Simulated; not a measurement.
SnGe (model structure, from the CsCl type, Pm-3m, No. 221): properties by level of theory

```
level (code)         lattice parameter a (Å)  formation enthalpy (eV/atom)
-------------------  -----------------------  ----------------------------
PBE                             ___                         0.204
PBEsol                        3.532                         0.173
PBE-D3(BJ)                    3.543                           ___
```

Formation enthalpies are static-lattice 0 K values relative to β-Sn and diamond Ge. In the PBE-D3(BJ) cell an interatomic distance lies near a switch of the dispersion term, which can shift that level's lattice parameter.

**Question.** Complete the blanks.

**Answer.** 
- PBE, lattice parameter a (Å): 3.596
- PBE-D3(BJ), formation enthalpy (eV/atom): 0.166

The program's density-functional and Hartree–Fock values are scalar-relativistic unless marked +SOC, with PAW data made under PBE.

A model structure was made by putting elements into a prototype or built by hand; it is no filed structure, need not be a known phase, and can be a saddle point held by its symmetry.
